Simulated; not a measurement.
```
CELL_PARAMETERS angstrom
     -3.28222     0.00000    -5.15577
      3.25456    -0.00002    -5.13844
      3.26841    -5.73449     0.00865
ATOMIC_POSITIONS crystal
  Al 0.92022 0.59794 0.33176
  Al 0.41931 0.07218 0.33703
  Al 0.91531 0.58287 0.83434
  Lu 0.43031 0.07482 0.85233
  Al 0.83846 0.17970 0.16824
  Al 0.33228 0.65921 0.16297
  Lu 0.82798 0.17716 0.64767
  Al 0.33097 0.66721 0.66566
  N  0.71623 0.43328 0.29438
  N  0.22612 0.88802 0.32982
  N  0.71430 0.40159 0.84536
  N  0.23359 0.85389 0.84577
  N  0.14630 0.46785 0.17018
  N  0.67184 0.97766 0.20561
  N  0.11894 0.49695 0.65464
  N  0.63782 0.94966 0.65423
```

Methods: PBE (plane waves to 420 eV, PAW); HSE06 (plane waves to 420 eV, PAW). Geometries and values that name no level are of the first. Scalar-relativistic, without spin–orbit coupling; PBE gaps are too small against experiment. Its k-point mesh 5×5×4, Fermi–Dirac width 0.01 eV. HSE06 ran on meshes of its own (3×3×3); its edges and gaps are taken over the mesh and over extra points off it, mostly where PBE has its edges.

Q: Give the composition and order of this alloy cell, and its volume, bond lengths and gap.

A: A 16-atom cell of (Al,Lu)N started in the wurtzite structure, site fractions Al 0.750, Lu 0.250, short-range order -0.11 in the first shell of the mixed sites (0 is random, a negative value favours unlike neighbours), space group Cc at the end. The Lu–N average counts a fifth N at 3.145 Å from each Lu, too far for a bond; the four true bonds are shorter than this average.
```
Quantity                                                                              Result
----------------------------------------------  --------------------------------------------
volume per atom                                                                     12.06 Å³
Al–N bonds                                      1.943 Å on average, from 1.887 to 2.017 (24)
Lu–N distances (4 bonds and a far N per Lu)     2.347 Å on average, from 2.118 to 3.145 (10)
PBE gap over the mesh and a search of the zone                                       2.87 eV
HSE06 gap (3×3×3 mesh)                                                               4.12 eV
```
